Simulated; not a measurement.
# MgSe: energy against strain

MgSe (rock salt, Fm-3m, 19.588 Å³/atom at rest, cube axes along x, y and z) under a strain ε along a cube axis (axis z), the other axes held. LDA in a plane-wave DFT program (PAW, default set), 420 eV, 11×11×11 Γ-centred mesh, Fermi-Dirac smearing 0.05 eV; ions are relaxed within the symmetry of each cell.

Here s stands for strain and y for E less E0.

```csv
strain (%),E less E0 (meV/atom)
-1.50,1.98
-1.00,0.87
-0.50,0.21
0.00,0.00
0.50,0.20
1.00,0.80
1.50,1.76
3.00,?
```

Taking a parabola for y over the 7 complete rows: Least squares gives y = 0.000 - 0.0579·s + 0.8319·s². Residuals (row less fit): 0.021, -0.020, -0.027, 0.000, 0.021, 0.026, -0.025; standard error 0.029 (degrees of freedom: 4). Twice the quadratic coefficient over the volume, 2 × 0.8319 meV × 10⁴ × 0.1602 / 19.588 Å³, is the elastic constant C11 = 136 ± 2 GPa.

**Question.** Predict the withheld y at s = 3.00 from the fit, and compare with the calculation.

**Answer.** y = 0.000 - 0.0579 × 3.0 + 0.8319 × 3.0² = 7.313 meV/atom. The calculation gives 6.64 meV/atom, 0.673 meV/atom below the prediction (10.1 % of the calculated value). The row lies outside the fitted rows, so this is an extrapolation. From the scatter of the fitted rows alone, a prediction at this place has a standard error of 0.110 meV/atom, so the miss is 6.1 times that.

One order more, fitted to all 13 runs of the series, follows each within 0.01, so the miss is the next term of a smooth law. Rows are the converged runs of the series near zero and its far end; series whose fitted rows scatter by over a few per cent of the range, as at a crossing or softening among them, aren't shown in this form. Most that stay on the fit to the last digits aren't either.
